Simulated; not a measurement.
We consider Fe4N (Pm-3m, No. 221; structure not from a measured cell), described by LDA (PAW).

Run with plane-wave cutoff 500 eV, 12×12×12 k mesh, Fermi–Dirac smearing 0.05 eV, spin-polarised start, scalar-relativistic PAW data made under PBE.

Cell (relaxed at this level):

```cif
data_Fe4N
_chemical_formula_sum 'Fe4 N1'
_space_group_name_H-M_alt 'P 1'
_space_group_IT_number 1
_cell_length_a 3.63442
_cell_length_b 3.63442
_cell_length_c 3.63442
_cell_angle_alpha 90.000
_cell_angle_beta 90.000
_cell_angle_gamma 90.000
loop_
_space_group_symop_operation_xyz
  'x, y, z'
loop_
_atom_site_label
_atom_site_type_symbol
_atom_site_fract_x
_atom_site_fract_y
_atom_site_fract_z
_atom_site_occupancy
Fe1 Fe 0.00000 0.50000 0.50000 1
Fe2 Fe 0.50000 0.00000 0.50000 1
Fe3 Fe 0.50000 0.50000 0.00000 1
Fe4 Fe 0.00000 0.00000 0.00000 1
N1 N 0.50000 0.50000 0.50000 1
```

What does this level give for the magnetic moment (largest site, within a sphere)?


* **magnetic moment (largest site, within a sphere)**: 2.86 μB

The run finds no gap.

Note: the magnetic order was assumed, not searched for or taken from measurement; the relaxation could not lower the start's symmetry, so the cell can be a saddle point above a distorted one.

Moments are spin moments.

The computed numbers hold no vibrational or temperature effects.
